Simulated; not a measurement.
## HfO2: stress against strain

HfO2 (fluorite, Fm-3m, 11.038 Å³/atom at rest) under an equal strain ε in the (001) plane with the normal axis free, as in a coherent film. PBE in a plane-wave DFT program (PAW, default set), 420 eV, 11×11×11 Γ-centred mesh, Fermi-Dirac smearing 0.05 eV; ions are relaxed within the symmetry of each cell. Stress is positive for a compressed cell.

Here s stands for strain and y for stress xx.

```
strain (%)  stress xx (GPa)
----------  ---------------
-1.50                  9.62
-1.00                  6.30
-0.50                  3.10
0.00                   0.00
0.50                  -2.98
1.00                  -5.86
1.50                  -8.65
3.00                      ?
```

Taking a straight line for y over the 7 complete rows: Means: s 0, y 0.219. About the means, the sum of products is -42.605 and the sum of squares of s is 7.0000; the slope is their ratio. Least squares gives y = 0.219 - 6.0864·s. Residuals (row less fit): 0.271, -0.005, -0.162, -0.219, -0.156, 0.007, 0.261; standard error 0.219 (degrees of freedom: 5). The slope gives the biaxial elastic modulus of this plane = 609 ± 8 GPa.

Estimate the missing y (s = 3.00); what did the run itself give?

y = 0.219 - 6.0864 × 3.0 = -18.040 GPa. The calculation gives -16.41 GPa, 1.630 GPa above the prediction (6.3 % of the range of y in the table). The row lies outside the fitted rows, so this is an extrapolation. From the scatter of the fitted rows alone, a prediction at this place has a standard error of 0.342 GPa, so the miss is 4.8 times that.

One order more, fitted to all 13 runs of the series, follows each within 0.03, so the miss is the next term of a smooth law. The primitive cell can neither tilt nor turn polar against its symmetry, as such crystals can under strain. HfO2 is here the high-temperature cubic form, which is unstable at 0 K; the monoclinic form is the stable one. Rows are the converged runs of the series near zero and its far end; series whose fitted rows scatter by over a few per cent of the range, as at a crossing or softening among them, aren't shown in this form. Most that stay on the fit to the last digits aren't either.
